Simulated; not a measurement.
System: V-vacancy pair (V on one host Ru site, one Ru site vacant) in hcp Ru (neutral cell). The step: direct exchange of V with the vacancy (V-vacancy distance between ideal sites 2.66 Å throughout); the atom moves 2.57 Å along (-0.66, -0.33, 0.48) of the unit cell; the moving atom starts with neighbours 2 Ru at 2.63, 3 Ru at 2.68, Ru at 2.69, Ru at 2.71, 2 Ru at 2.71, 2 Ru at 2.72 Å and ends with 2 Ru at 2.63, 3 Ru at 2.68, Ru at 2.69, Ru at 2.71, 2 Ru at 2.71, 2 Ru at 2.72 Å. DFT values are from the program (plane-wave PAW, 420 eV unless said) in a cell of 36 host sites, spin-restricted, static, with no finite-size correction. Forms of the defect that were not tried may lie lower. For the PBE band: the saddle point's order was not checked, and it lies on a symmetry element of the cell, where a band can be held.

| Level | Forward barrier (eV) | Cost of the band or of the saddle's single point |
|---|---|---|
| CHGNet universal potential (has no charge state), its own band | 0.61 | - |
| PBE, a 2×2×2 k-point mesh shifted by half a step along c, band relaxed | 1.38 | around 30 core-minutes (rough) |
| PBE, a 4×4×4 k-point mesh shifted by half a step along c, same geometries | 1.20 | around 9 core-minutes (rough) |
| r2SCAN at 500 eV, a 2×2×2 k-point mesh shifted by half a step along c, same geometries | ? | roughly 5 core-minutes |

Task: What belongs in the gaps?

Result: 
- r2SCAN at 500 eV, a 2×2×2 k-point mesh shifted by half a step along c, same geometries, Forward barrier (eV): 1.36

The program is a quantum-chemistry and plane-wave code.
